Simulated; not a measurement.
Start of a relaxation of fcc Au (1 1 1) on diamond (1 1 1) (film strained to the substrate, faces as cut), prepared with a machine-learned potential:

```
CELL_PARAMETERS angstrom
      5.05093     0.00000    -0.00414
      2.52547     4.37424    -0.00454
      0.29641    -1.28956    24.97225
ATOMIC_POSITIONS crystal
  C  0.94442 0.60050 0.06941
  C  0.44437 0.60067 0.07004
  C  0.94487 0.10378 0.06969
  C  0.44040 0.10383 0.06974
  C  0.28112 0.92852 0.05313
  C  0.77906 0.93279 0.05140
  C  0.27943 0.43095 0.05506
  C  0.78063 0.43093 0.05501
  C  0.59355 0.29328 0.15377
  C  0.09322 0.29386 0.15365
  C  0.59331 0.79391 0.15385
  C  0.09320 0.79390 0.15385
  C  0.93003 0.62255 0.13323
  C  0.43065 0.62133 0.13365
  C  0.93110 0.12012 0.13333
  C  0.43123 0.12016 0.13335
  C  0.24325 0.98510 0.23641
  C  0.74333 0.98496 0.23647
  C  0.24332 0.48489 0.23640
  C  0.74338 0.48489 0.23640
  C  0.58095 0.31194 0.21577
  C  0.08082 0.31218 0.21567
  C  0.58086 0.81223 0.21582
  C  0.08075 0.81223 0.21582
  C  0.89336 0.67609 0.31888
  C  0.39331 0.67618 0.31883
  C  0.89332 0.17623 0.31890
  C  0.39327 0.17622 0.31890
  C  0.23078 0.00347 0.29827
  C  0.73083 0.00339 0.29833
  C  0.23082 0.50334 0.29826
  C  0.73087 0.50334 0.29826
  C  0.54319 0.36770 0.40139
  C  0.04336 0.36739 0.40149
  C  0.54331 0.86729 0.40132
  C  0.04346 0.86729 0.40133
  C  0.88092 0.69445 0.38075
  C  0.38083 0.69461 0.38066
  C  0.88084 0.19468 0.38077
  C  0.38078 0.19468 0.38076
  C  0.19422 0.05706 0.48391
  C  0.69372 0.05798 0.48336
  C  0.19258 0.55961 0.48387
  C  0.69343 0.55964 0.48383
  C  0.53055 0.38661 0.46337
  C  0.03101 0.38573 0.46351
  C  0.53097 0.88561 0.46329
  C  0.03104 0.88561 0.46330
  C  0.84225 0.75292 0.56534
  C  0.34618 0.74543 0.56524
  C  0.84457 0.24876 0.56203
  C  0.34384 0.24880 0.56213
  C  0.18029 0.07831 0.54780
  C  0.67896 0.08079 0.54668
  C  0.18121 0.57546 0.54737
  C  0.68269 0.57539 0.54730
  Au 0.77032 0.90425 0.65190
  Au 0.40367 0.63734 0.65259
  Au 0.09600 0.27710 0.67104
  Au 0.74096 0.64565 0.76056
  Au 0.42701 0.30486 0.75923
  Au 0.08120 0.96601 0.76077
  Au 0.72664 0.33537 0.85783
  Au 0.41042 0.99620 0.85660
  Au 0.07041 0.67442 0.85601
  Au 0.73956 0.00790 0.96621
  Au 0.38065 0.72349 0.95816
  Au 0.05479 0.36635 0.94648
```

The numbers are results of PBE (plane waves to 420 eV, PAW), not measurements. Spin–orbit coupling is left out; the runs are not spin-polarised. Its k-point mesh 6×6×1, Fermi–Dirac width 0.05 eV.

Held fixed: cell quantities a, b, gamma; free forces relaxed under 0.04 eV/Å.

Q: What does it relax into, and how much energy is released?

A: The energy falls by 0.928 eV, and the end has space group P1.

```
CELL_PARAMETERS angstrom
      5.05009    -0.00015    -0.09259
      2.52495     4.37415    -0.05862
     -0.14126    -1.34603    24.56524
ATOMIC_POSITIONS crystal
  C  0.90424 0.59529 0.06518
  C  0.40792 0.58678 0.06528
  C  0.91298 0.09081 0.06518
  C  0.40866 0.09096 0.06531
  C  0.24996 0.91179 0.04675
  C  0.74235 0.92526 0.04665
  C  0.23589 0.41755 0.04660
  C  0.74205 0.41945 0.04921
  C  0.57259 0.28380 0.15074
  C  0.07160 0.28640 0.15072
  C  0.56997 0.78530 0.15073
  C  0.07123 0.78525 0.15080
  C  0.90269 0.61493 0.13030
  C  0.40516 0.60909 0.13034
  C  0.90872 0.11177 0.13032
  C  0.40578 0.11169 0.12990
  C  0.23392 0.97948 0.23494
  C  0.73415 0.97884 0.23496
  C  0.23456 0.47911 0.23495
  C  0.73424 0.47911 0.23489
  C  0.56910 0.30495 0.21403
  C  0.06864 0.30630 0.21402
  C  0.56777 0.80578 0.21402
  C  0.06841 0.80576 0.21413
  C  0.89730 0.67278 0.31896
  C  0.39713 0.67321 0.31895
  C  0.89688 0.17301 0.31895
  C  0.39709 0.17302 0.31899
  C  0.23116 0.99978 0.29804
  C  0.73133 0.99936 0.29805
  C  0.23158 0.49955 0.29804
  C  0.73137 0.49955 0.29800
  C  0.55937 0.36762 0.40297
  C  0.05984 0.36627 0.40298
  C  0.56072 0.86678 0.40297
  C  0.06004 0.86680 0.40287
  C  0.89455 0.69309 0.38205
  C  0.39431 0.69374 0.38204
  C  0.89390 0.19346 0.38205
  C  0.39423 0.19346 0.38210
  C  0.22583 0.05758 0.48668
  C  0.72328 0.06350 0.48667
  C  0.21979 0.56080 0.48669
  C  0.72277 0.56088 0.48709
  C  0.55591 0.38877 0.46626
  C  0.05692 0.38614 0.46627
  C  0.55852 0.88725 0.46627
  C  0.05722 0.88730 0.46620
  C  0.87865 0.76095 0.57026
  C  0.38628 0.74739 0.57036
  C  0.89270 0.25515 0.57037
  C  0.38626 0.25335 0.56779
  C  0.22430 0.07730 0.55177
  C  0.72052 0.08595 0.55175
  C  0.21556 0.58189 0.55182
  C  0.71993 0.58174 0.55168
  Au 0.72942 0.93526 0.65800
  Au 0.37949 0.63749 0.65807
  Au 0.02575 0.28685 0.65840
  Au 0.71922 0.64674 0.76165
  Au 0.38396 0.31724 0.75086
  Au 0.04602 0.99175 0.76099
  Au 0.74563 0.35547 0.86609
  Au 0.41003 0.02613 0.85531
  Au 0.08353 0.68085 0.85595
  Au 0.75159 0.03491 0.95893
  Au 0.40153 0.73734 0.95904
  Au 0.10566 0.38558 0.95854
```
